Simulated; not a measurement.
The reference is KNbO3 (space group P4mm, No. 99).

```
CELL_PARAMETERS angstrom
      3.97534     0.00000     0.00000
      0.00000     3.97534     0.00000
      0.00000     0.00000     4.10753
ATOMIC_POSITIONS crystal
  Nb 0.50000 0.50000 0.45237
  K  0.00000 0.00000 0.93526
  O  0.50000 0.50000 0.90159
  O  0.50000 0.00000 0.40839
  O  0.00000 0.50000 0.40839
```

Calculations: r2SCAN (PAW, no spin-orbit coupling).

Carriers are added at fixed cell with a uniform background; the Fermi–Dirac width is that of 300 K.

One change was made to it. Results:

| quantity | base | after |
|---|---|---|
| Fermi level relative to the doped band's edge (positive inside the band; to 0.05 eV) | – | +0.20 eV |
| gap between the host's bands | 2.00 eV | 2.17 eV |
| gap character | indirect, A → Γ | indirect, A → Γ |

Q: Which change produced these results?
(A) holes 3.0×10^21 cm⁻³
(B) electrons 1.0×10^22 cm⁻³
(C) holes 7.0×10^21 cm⁻³

A: A, holes 3.0×10^21 cm⁻³. For comparison, the gap between the host's bands in the other runs: holes 7.0×10^21 cm⁻³ gives 2.30 eV; electrons 1.0×10^22 cm⁻³ gives 2.45 eV.

Charged cell with a jellium background: band edges are those of the host's band count, energies are not comparable with the neutral cell, and many-body gap narrowing is missing. Stability against distortions was not tested. This is not the structure that KNbO3 has at room temperature and ambient pressure. k-point labels follow each cell's own Brillouin zone.
